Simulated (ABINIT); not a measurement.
**Short convergence ladders for TiB2 (P6mm, 3 atoms in the cell)**

```
CELL_PARAMETERS angstrom
      1.50743    -2.61094     0.00000
      1.50743     2.61094     0.00000
      0.00000     0.00000     3.21385
ATOMIC_POSITIONS crystal
  Ti 0.00000 0.00000 0.01556
  B  0.33333 0.66667 0.50000
  B  0.66667 0.33333 0.50000
```

Base method: PBE, norm-conserving pseudopotentials (PseudoDojo nc-sr-05 PBE standard) (plane waves; ABINIT).

Base settings: pseudos = [Ti.upf, B.upf]; ecut = 42 Ha; ixc = 11; occopt = 3; tsmear = 0.00367493 Ha; ngkpt = 6 6 5; nshiftk = 1; shiftk = 0 0 0; potentials = PseudoDojo nc-sr-05 PBE standard; nband = 14.

The count of work is k-points × plane waves × bands × iterations; it is no time. Core times come from one kind of shared machine, to one figure; runs under 30 s give none.

**Shifted k-point meshes**

In this ladder: shiftk = 0.5 0.5 0.5; chksymbreak = 0. On this hexagonal lattice the in-plane shift breaks the symmetry of the mesh, which ABINIT accepts only with that check off; a mesh centred on Γ in the plane keeps the symmetry.

Only quantities that move along the ladder and can be compared are tabulated.

| ngkpt | free energy less the last step's (meV/atom) | pressure (GPa) | largest difference of a force vector from the last step's (eV/Å) | count of work / last |
|---|---|---|---|---|
| 2 2 2 | -124.87 | 3.00 | 0.065 | 0.018 |
| 3 3 3 | 23.96 | 5.05 | 0.036 | 0.066 |
| 4 4 4 | -5.21 | 4.02 | 0.008 | 0.11 |
| 5 5 5 | -3.49 | 4.09 | 0.004 | 0.23 |
| 10 10 8 | 0.00 | 4.16 | 0.000 | 1.0 |

Coarsest ngkpt that holds the forces within 0.02 eV/Å of the last step, with all finer ones: 4 4 4, at 0.11 of the last step's count of work; the step before is off by 0.036 eV/Å.

Coarsest ngkpt that holds the free energy within 2 meV/atom: not settled: the last two steps still differ by 3.5 meV/atom, over half the tolerance, so the ladder does not show it.

Coarsest ngkpt that holds the pressure within 1 GPa of the last step, with all finer ones: 3 3 3, at 0.066 of the last step's count of work; the step before is off by 1.2 GPa.

**The k-point mesh at a smearing width of 0.05 eV**

In this ladder: tsmear = 0.00183747 Ha.

The second cell is the first with its lattice scaled by 0.98.

Only quantities that move along the ladder and can be compared are tabulated.

```csv
ngkpt,free energy less the last step's (meV/atom),energy of the compressed cell less the first (meV/atom),pressure (GPa),largest difference of a force vector from the last step's (eV/Å),count of work / last,core time / last (rough)
5 5 4,7.55,40.54,4.32,0.059,0.10,–
8 8 6,-0.94,39.84,4.11,0.007,0.28,0.3
9 9 8,1.27,40.08,4.18,0.005,0.42,0.5
14 14 11,0.00,39.92,4.13,0.000,1.0,1
```

Coarsest ngkpt that holds the forces within 0.02 eV/Å of the last step, with all finer ones: 8 8 6, at 0.28 of the last step's count of work and about 0.3 of the last step's time; the step before is off by 0.059 eV/Å.

Coarsest ngkpt that holds the energy of the compressed cell less the first within 0.5 meV/atom of the last step, with all finer ones: 8 8 6, at 0.28 of the last step's count of work and about 0.3 of the last step's time; the step before is off by 0.62 meV/atom.

Coarsest ngkpt that holds the pressure within 0.1 GPa of the last step, with all finer ones: 8 8 6, at 0.28 of the last step's count of work and about 0.3 of the last step's time; the step before is off by 0.18 GPa.

**The SCF threshold**

In this ladder: tolvrs = default.

The mesh stays at the base's, so the ladder's end is converged at best in this setting alone.

Only quantities that move along the ladder and can be compared are tabulated.

```csv
toldfe,pressure (GPa),count of work / last
0.0037 Ha,5.18,0.25
3.7e-05 Ha,4.34,0.33
3.7e-07 Ha,4.42,0.38
3.7e-14 Ha,4.43,1.0
```

Coarsest toldfe that holds the pressure within 0.1 GPa of the last step, with all finer ones: 3.7e-05 Ha, at 0.33 of the last step's count of work; the step before is off by 0.75 GPa.

On the base run: the starting cell has typed, rounded lattice constants, without a prior relaxation at this level. Its lattice was rescaled by up to half a per cent. One atom was moved a little off its site on purpose. Spin polarisation is off. In the base run, with a pressure of about 4 GPa the cell is away from its equilibrium volume at this level. Without a gap this mesh is coarse (it stands for a supercell whose shortest vector is 16 Å).
